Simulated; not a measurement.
Take Mg2Sn (space group Fm-3m, No. 225; a = 6.664 Å; relaxed with 0.1 eV smearing) as the base. Axes: x, y, z lie along the cube axes.

Calculations: LDA (PAW; 420 eV plane waves; spin-orbit coupling left out).

Strains are applied to the cell and any free atomic positions relax.

One change was made to it. Results:

| quantity | base | after |
|---|---|---|
| pressure (mean of the normal stresses, compression positive) | 0.0 GPa | 1.3 GPa |
| energy relative to the base (free energy F) | 0 meV/atom | +4.0 meV/atom |
| shortest interatomic distance | 5.453 bohr | 5.408 bohr |

Task: Name the change that was made.
(A) uniaxial strain ε_zz = +1.00 %
(B) uniaxial strain ε_zz = −1.00 %
(C) uniaxial strain ε_zz = −2.50 %
(D) uniaxial strain ε_zz = +0.50 %
(E) uniaxial strain ε_zz = +2.00 %

Result: C, uniaxial strain ε_zz = −2.50 %. For comparison, the energy relative to the base in the other runs: uniaxial strain ε_zz = +2.00 % gives +2.4 meV/atom; uniaxial strain ε_zz = +1.00 % gives +0.6 meV/atom; uniaxial strain ε_zz = −1.00 % gives +0.6 meV/atom; uniaxial strain ε_zz = +0.50 % gives +0.1 meV/atom.

No phonon test of stability was made.
